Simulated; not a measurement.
An input (PBE-D3(BJ), no SOC):

Input:
```yaml
crystal:
  lattice:
    - [3.5984759267, 0, 0]
    - [-1.7992379634, 3.1478500681, 0]
    - [0, 0, 5.7195973044]
  atoms:
    - { symbol: Zr, position: [0, 0, 0] }
    - { symbol: S, position: [0.3333333333, 0.6666666667, 0.2553391471] }
    - { symbol: S, position: [0.6666666667, 0.3333333333, 0.7446608529] }
basis: { ecutwfc: 420, ecutrho_ratio: 4, xc_grid: 2, fft_grid_basis: typed }
kpoints: { mp_grid: { grid: [10, 10, 6] } }
hamiltonian:
  xc: pbe
  dispersion: d3bj
  pseudopotentials: { kind: paw }
scf: { occupations: { method: fermi_dirac, width: 0.05 }, convergence: { dr2_threshold: 0.0000000003 } }
relax: { f_tol: 0.005, max_steps: 50 }
output: { forces: true, stress: true }
checkpoint: { write: state.ck, write_every: 1000 }
```

**Question.** Which symmetry and how many k-points will the program report, and about how many plane waves at Γ?

**Answer.** Space group C2/m (ITA 12) with 4 operations, k-points 172 of 600, and 1251 plane waves at Γ.

**Question.** And the final pressure?

**Answer.** 0.58 GPa (compression positive).

The cells carry an imposed strain or load. No phonon test of stability was made. The cell was made from ZrS₂ in the CdI2 type structure (space group P-3m1, No. 164; layered, stacked along the Cartesian z axis) by this change: uniaxial strain ε_xx = −1.00 %.
